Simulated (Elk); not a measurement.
```
Sr(MnAs)2
1.0
    3.99478     0.00000     0.00000
   -1.99739     3.45958     0.00000
    0.00000     0.00000     7.20444
Sr Mn As
1 2 2
Cartesian
  0.00000   0.00000   0.00000
  1.99739   1.15319   2.79302
  0.00000   2.30639   4.41142
  1.99739   1.15319   5.17250
  0.00000   2.30639   2.03194
```
Moments meant for the start (each program seeds them in its own way; μB, in the order of the atoms Sr Mn Mn As As): 0.0 4.0 4.0 0.0 0.0.

Method of the run: PBEsol, all-electron FP-LAPW, Elk's shipped species files, LAPW+lo basis run with Elk.

The set-up and first iterations of an Elk log for SrMn2As2 (P-3m1, 5 atoms in the cell):

```
│ Elk code version 10.2.4 │

All units are atomic (Hartree, Bohr, etc.)

│ Ground-state run starting from atomic densities │

Lattice vectors :
   7.549047223      0.1080923344E-06   0.000000000
  -3.774523705       6.537666615       0.000000000
   0.000000000       0.000000000       13.61442037

Unit cell volume      :    671.9145910
Brillouin zone volume :   0.3691692616

Muffin-tin inner radius fraction :   0.1000000000E-01

Nuclei treated as point charges

Species :    1 (Sr)
 parameters loaded from : Sr.in
 name : strontium
 nuclear charge    :   -38.00000000
 electronic charge :    38.00000000
 atomic mass :    159721.4890
 muffin-tin radius :    2.600000000
 number of radial points in muffin-tin :    597
 atomic positions (lattice), magnetic fields (Cartesian) :
   1 :   0.00000000  0.00000000  0.00000000    0.00000000  0.00000000  0.00000000

Species :    2 (Mn)
 parameters loaded from : Mn.in
 name : manganese
   [... lines left out ...]

Muffin-tin radius times maximum |G+k| :    7.500000000
 using average radius
Maximum |G+k| for APW functions       :    3.262815474
Maximum (1/2)|G+k|²                   :    5.322982408
Maximum |G| for potential and density :    16.00000000
 potential will be trimmed for |G| > 2 gkmax
Constant for pseudocharge density :   10
Radial integration step length :    4

G-vector grid sizes :     40    40    70
Number of G-vectors :    46515

Maximum angular momentum used for
 APW functions                      :    8
 outer part of muffin-tin           :    6
 inner part of muffin-tin           :    1

Total nuclear charge    :   -154.0000000
Total core charge       :    84.00000000
Total valence charge    :    70.00000000
Total excess charge     :    0.000000000
Total electronic charge :    154.0000000

Effective Wigner radius, rₛ :    1.013681640

Number of empty states         :   40
Total number of valence states :  150
Total number of core states    :   84

Total number of local-orbitals :   74

Exchange-correlation functional :     22     0     0
 PBEsol, Phys. Rev. Lett. 100, 136406 (2008)
 gradient requirement :    1
 generalised gradient approximation (GGA)

Smearing type :    3
 Fermi-Dirac
Smearing width :   0.3674930000E-02
Effective electronic temperature (K) :    1160.451112

Mixing type :    3
 Broyden mixing, J. Phys. A: Math. Gen. 17, L317 (1984)

Kohn-Sham potential initialised from atomic data
│ Self-consistent loop started │
│ Loop number : 1 │
 total energy                :     -10032.6472784
 total moment                :    5.037740989
│ Loop number : 2 │
 total energy                :     -10031.9048240
 total moment                :    5.056701299
RMS change in Kohn-Sham potential (target) :    1.482125557     (  0.1000000000E-05)
Absolute change in total energy (target)   :   0.7424544112     (  0.1000000000E-03)
│ Loop number : 3 │
 total energy                :     -10037.4013764
 total moment                :    4.746337755
RMS change in Kohn-Sham potential (target) :    1.448220488     (  0.1000000000E-05)
Absolute change in total energy (target)   :    5.310938803     (  0.1000000000E-03)
│ Loop number : 4 │
 total energy                :     -10024.5426474
 total moment                :   -1.537298112
RMS change in Kohn-Sham potential (target) :   0.8937406926     (  0.1000000000E-05)
Absolute change in total energy (target)   :    11.53099436     (  0.1000000000E-03)
│ Loop number : 5 │
 total energy                :     -10015.3989902
 total moment                :   -6.706515193
RMS change in Kohn-Sham potential (target) :   0.3501733808     (  0.1000000000E-05)
Absolute change in total energy (target)   :    12.02640572     (  0.1000000000E-03)
│ Loop number : 6 │
 total energy                :     -10017.8231478
 total moment                :   -7.495746387
RMS change in Kohn-Sham potential (target) :   0.1391805093     (  0.1000000000E-05)
   [... lines left out ...]
```

**Question.** How does the run end?

**Answer.** The run converged in 25 iterations. Its thresholds were met; that alone does not show that basis and mesh suffice. It ends on: free energy E − TS -272448.1942 eV; Fermi level (on the code's own zero) 7.26 eV; size of the cell's spin moment 4.95 μB; site moments (μB, in the program's spheres or projections) Sr 0.00, Mn -2.43, Mn -2.43, As 0.10, As 0.10. The log goes on:

```
│ Loop number : 17 │
 total energy                :     -10012.2860494
 total moment                :   -4.958693822
   [... lines left out ...]
Absolute change in total energy (target)   :   0.2361868610E-04 (  0.1000000000E-03)
│ Loop number : 23 │
 total energy                :     -10012.2865478
 total moment                :   -4.949728193
RMS change in Kohn-Sham potential (target) :   0.1434808214E-05 (  0.1000000000E-05)
Absolute change in total energy (target)   :   0.9594991388E-04 (  0.1000000000E-03)
│ Loop number : 24 │
 total energy                :     -10012.2864731
 total moment                :   -4.949743540
RMS change in Kohn-Sham potential (target) :   0.3596457709E-06 (  0.1000000000E-05)
Absolute change in total energy (target)   :   0.9863413106E-04 (  0.1000000000E-03)
Convergence targets achieved

│ Loop number : 25 │

Energies :
 Fermi                       :     0.266905426688
 xc effective B-field        :    -0.230244457183
 external B-field            :      0.00000000000
 total energy                :     -10012.2864641
 (external B-field energy excluded from total)

Density of states at Fermi energy :    104.6422960
 (states/Hartree/unit cell)

Estimated indirect band gap :   0.1171101606E-02
 from k-point     10 to k-point      5
Estimated direct band gap   :   0.2678216695E-02
 at k-point     12

Charges :
 core                        :    84.00000000
 valence                     :    70.00000000
 interstitial                :    8.684687289
 muffin-tins (core leakage)
  species :    1 (Sr)
   atom    1                 :    36.06499241     (  0.2912056609E-04)
  species :    2 (Mn)
   atom    1                 :    23.48976300     (  0.2419220380E-10)
   [... lines left out ...]

Moments :
 interstitial                :  -0.2908327891
 muffin-tins
  species :    1 (Sr)
   atom    1                 :   0.2636176528E-02
  species :    2 (Mn)
   atom    1                 :   -2.426671056
   atom    2                 :   -2.426671056
  species :    3 (As)
   atom    1                 :   0.9586244663E-01
   atom    2                 :   0.9586244663E-01
 total in muffin-tins        :   -4.658981043
 total moment                :   -4.949813832

│ Self-consistent loop stopped │
```

For comparison: a first run was changed to give this one (lattice scaled by 0.98), and from it to this one the size of the net moment goes from 1.13 to 0.99 μB/atom.

The starting cell comes from a database of computed structures (which also holds hypothetical and non-ambient phases and stackings), without a prior relaxation at this level. For this run, on top of that: lattice scaled by 0.98. The run was started and ended ferromagnetic, with both Mn moments parallel (their common sign flipped on the way, which means nothing without spin–orbit coupling). Real SrMn2As2 is an antiferromagnet, an order not tried here, so the net moment and the levels near the Fermi energy are not those of its ground state. Values depend on the basis (sphere radii, cutoffs, local orbitals), which need not be converged. The log's line on a gap gives a spacing of levels on this mesh, which the program prints for metals too.

The run was DFT, PBEsol, all-electron FP-LAPW, Elk's shipped species files, LAPW+lo basis. Main settings of its input:

* **xctype**: 22
* **spinpol**: true
* **rgkmax**: 7.5
* **stype**: 3
* **swidth**: 0.00367493 Ha
* **ngridk**: 5 5 3
* **reducebf**: 0.5
* **gmaxvr**: 16 1/bohr
* **nxoapwlo**: 1
* **nempty**: 8 per atom
* **bfcmt**: [[0.0, 0.0, 0.0], [0.0, 0.0, -2.0], [0.0, 0.0, -2.0], [0.0, 0.0, 0.0], [0.0, 0.0, 0.0]]
